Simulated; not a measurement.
**Input and output of a self-consistent single point for WO3 (P6/mmm, 12 atoms in the cell) (unnamed code)**

Method of the run: PBEsol, default PAW files made with PBE (plane waves; the unnamed code).

This input was run:

Unnamed-code input:
```yaml
# WO3
crystal:
  lattice:
    - [7.346167, 0.000000, 0.000000]
    - [-3.673083, 6.361967, 0.000000]
    - [0.000000, 0.000000, 3.924733]
  atoms:
    - { symbol: W, position: [0.500000, 0.000000, 0.000000] }
    - { symbol: W, position: [0.500000, 0.500000, 0.000000] }
    - { symbol: W, position: [0.000000, 0.500000, 0.000000] }
    - { symbol: O, position: [0.500000, 0.000000, 0.500000] }
    - { symbol: O, position: [0.500000, 0.500000, 0.500000] }
    - { symbol: O, position: [0.000000, 0.500000, 0.500000] }
    - { symbol: O, position: [0.212000, 0.424000, 0.000000] }
    - { symbol: O, position: [0.788000, 0.212000, 0.000000] }
    - { symbol: O, position: [0.576000, 0.788000, 0.000000] }
    - { symbol: O, position: [0.788000, 0.576000, 0.000000] }
    - { symbol: O, position: [0.212000, 0.788000, 0.000000] }
    - { symbol: O, position: [0.424000, 0.212000, 0.000000] }
basis:
  ecutwfc: 420.0
kpoints:
  mp_grid:
    grid: [5, 5, 9]
hamiltonian:
  xc: pbesol
  pseudopotentials:
    kind: paw
scf:
  occupations:
    method: gaussian
    width: 0.1
output:
  forces: true
  eigenvalues: true
  stress: true
```

Output (repeated stretches shortened):

```
WARN dft: RAYON_NUM_THREADS=1 ignored (pool sized by the plan → 1); use --threads N
Pseudopotentials: kind: paw
Pseudopotential: W, paw, valence charge 14
Pseudopotential: O, paw, valence charge 6
Crystal: 12 atoms, lattice volume = 183.427 Å³
Basis set: ecut = 420 eV, 3529 PW (Γ), exchange–correlation on 100×100×54 points (8 copies of the dense FFT grid, shifted against one another)
Bands: 60, of which v1, the nominal top of the filled ones, is band 48 counted from 1 (47 counted from 0)
Symmetry: 24 space group operations
Space group: P6/mmm (ITA 191), of the structure as read, at distance tolerance 5.7e-5 Å
k-points: 25 of 225
PAW frozen core: W, regenerated for the run's functional, and the local potential with it
PAW frozen core: O, regenerated for the run's functional, and the local potential with it
Initial density: superposition of atomic densities (neutral atoms: chi_scale 0, normalization atom), corrected by the library's trained network
Initial wavefunctions: pseudopotential atomic-orbital guess
Eigensolver: davidson
Functional: x = pbesol(κ = 0.804, μ = 0.12345679012345678), c = pbesol(β = 0.046)
SCF iter   1: F=—  HF=-35820.132220 eV  |F-HF|=—  |Δ(HF+E_count)|=         —  Δρ=1.82e-2  dr2=5.65e-1  ethr=1.77e-3  ⟨swp⟩=6.1  Hψ=6004  notcnv=0  defer=6
all-band conjugate gradients solve this SCF's bands
preconditioner: auto → Resta (q_TF=auto, 2.449 Å⁻¹)
SCF iter   2: F=—  HF=-35820.039905 eV  |F-HF|=—  |Δ(HF+E_count)|=   9.23e-2  Δρ=7.85e-3  dr2=1.10e-1  ethr=5.88e-4  ⟨swp⟩=2.0  Hψ=2638  notcnv=0  defer=75
SCF iter   3: F=—  HF=-35820.019345 eV  |F-HF|=—  |Δ(HF+E_count)|=   2.06e-2  Δρ=1.62e-3  dr2=3.09e-3  ethr=1.15e-4  ⟨swp⟩=2.0  Hψ=2203  notcnv=0  defer=75
SCF iter   4: F=—  HF=-35820.019659 eV  |F-HF|=—  |Δ(HF+E_count)|=   3.15e-4  Δρ=8.14e-4  dr2=1.12e-3  ethr=3.22e-6  ⟨swp⟩=2.0  Hψ=2625  notcnv=0  defer=75
SCF iter   5: F=—  HF=-35820.019491 eV  |F-HF|=—  |Δ(HF+E_count)|=   1.69e-4  Δρ=2.23e-4  dr2=1.13e-4  ethr=1.16e-6  ⟨swp⟩=2.0  Hψ=2100  notcnv=0  defer=75
SCF iter   6: F=—  HF=-35820.019563 eV  |F-HF|=—  |Δ(HF+E_count)|=   7.21e-5  Δρ=1.35e-4  dr2=5.05e-5  ethr=1.18e-7  ⟨swp⟩=2.0  Hψ=2223  notcnv=0  defer=75
SCF iter   7: F=—  HF=-35820.019224 eV  |F-HF|=—  |Δ(HF+E_count)|=   3.39e-4  Δρ=4.80e-5  dr2=7.16e-6  ethr=5.26e-8  ⟨swp⟩=2.2  Hψ=1809  notcnv=0  defer=75
SCF iter   8: F=—  HF=-35820.019225 eV  |F-HF|=—  |Δ(HF+E_count)|=   1.35e-6  Δρ=7.46e-6  dr2=1.34e-7  ethr=7.46e-9  ⟨swp⟩=2.0  Hψ=2090  notcnv=0  defer=75
SCF iter   9: F=-35820.019225 eV  HF=-35820.019225 eV  |F-HF|=2.79e-9  |Δ(HF+E_count)|=   9.60e-8  Δρ=1.60e-6  dr2=6.59e-9  ethr=1.04e-10  ⟨swp⟩=11.8  Hψ=6185  notcnv=0
SCF 1 converged in 9 iterations: F = -35820.019225 eV  dr2 = 6.59e-9
SCF converged after 9 iterations
Free energy (F): -35820.019225 eV
Harris-Foulkes:  -35820.019225 eV  (|F-HF|=2.79e-9)
Internal energy: -35820.019224 eV  (E = F + TS)
E sigma→0 (E₀):  -35820.019225 eV
Entropy (-TS):   -0.000001 eV (-0.000 meV/atom)
Fermi energy:    4.909738 eV
--- Per-component energies (eV) ---
  E_band       = -1187.688709
  E_kinetic    = 2896.647393
  E_local      = -10087.673159  (includes V_loc(G=0)·N_el)
  E_nonlocal   = 432.728450
  E_hartree    = 3902.797696
  E_xc         = -1438.134206
  E_vxc        = -1539.271560  (∫ρ·V_xc dr)
  E_paw        = -26674.016114  (= ΣΔE_a)
  E_vpaw       = -695.736352  (= ΣTr[D̂ρ^β])
  E_aug_tail   = 0.021800  (compensation charges beyond the density's cutoff)
  E_ewald      = -4853.374052
  E_core_change = 0.982968  (= ΣΔE_core)
  E_smearing   = -0.000001  (= −TS)
  E_closure    = 0.000000  (closes the sum)
  Σ components = -35820.019225   (vs F -35820.019225, Δ=0.00e0)
--- Forces (eV/Å), atoms counted from 1 ---
  atom   1  W     -0.00000000     0.00000000     0.00000000
  atom   2  W      0.00000000    -0.00000000     0.00000000
  atom   3  W      0.00000000    -0.00000000     0.00000000
  atom   4  O      0.00000000     0.00000000     0.00000000
  atom   5  O      0.00000000     0.00000000     0.00000000
  atom   6  O      0.00000000    -0.00000000     0.00000000
  atom   7  O      0.00000001     0.33108016     0.00000000
  atom   8  O     -0.28672383     0.16554009    -0.00000000
  atom   9  O     -0.28672384    -0.16554007    -0.00000000
  atom  10  O     -0.00000001    -0.33108016    -0.00000000
  atom  11  O      0.28672383    -0.16554009     0.00000000
  atom  12  O      0.28672384     0.16554007     0.00000000
  max |Σ_I F_I| component: 1.67e-16 eV/Å
--- Stress (GPa, compression-positive) ---
        0.009528       0.000000      -0.000000
        0.000000       0.009528       0.000000
       -0.000000       0.000000     -16.612817
  P = ⅓ Tr σ = -5.5313 GPa (-55.313 kbar)
  The stress holds the Pulay correction. Without it, at fixed plane waves, as pw.x and ABINIT print it: P = -6.1551 GPa
--- Band table (eV; the first three rows and the last of 25) ---
  k-point 0: bands = ["-70.1672", "-70.1658", "-70.1658", "-34.4931", "-34.4867", "-34.4867", "-34.4144", "-34.3692", "-34.3692", "-34.3062", "-34.2987", "-34.2987", "-13.8171", "-13.2938", "-13.2938", "-12.5816", "-12.5816", "-12.5613", "-11.8629", [...]
  k-point 1: bands = ["-70.1672", "-70.1658", "-70.1658", "-34.4929", "-34.4864", "-34.4864", "-34.4142", "-34.3689", "-34.3689", "-34.3119", "-34.3044", "-34.3044", "-13.7937", "-13.2807", "-13.2807", "-12.4731", "-12.4731", "-12.4645", "-11.8596", [...]
  k-point 2: bands = ["-70.1672", "-70.1657", "-70.1657", "-34.4921", "-34.4856", "-34.4856", "-34.4135", "-34.3683", "-34.3683", "-34.3264", "-34.3187", "-34.3187", "-13.7441", "-13.2567", "-13.2567", "-12.1909", "-12.1692", "-12.1692", "-11.8512", [...]
  k-point 24: bands = ["-70.1665", "-70.1662", "-70.1657", "-34.4770", "-34.4575", "-34.4495", "-34.4282", "-34.4149", "-34.3797", "-34.3502", "-34.3486", "-34.3454", "-13.3285", "-13.0113", "-12.7639", "-12.4374", "-12.3456", "-11.9613", [...]
```

The run converged in 9 iterations.

The starting cell comes from a database of published, mostly measured structures (it also holds non-ambient and calculated ones), without a prior relaxation at this level. Its lattice was rescaled by a random factor within 2.5 % of one. Spin-orbit coupling is off. With a pressure of about -6 GPa the cell is away from its equilibrium volume at this level. The unnamed code's pressure includes its estimate of the finite-basis (Pulay) stress. Without the estimate this run gives -6.16 GPa.
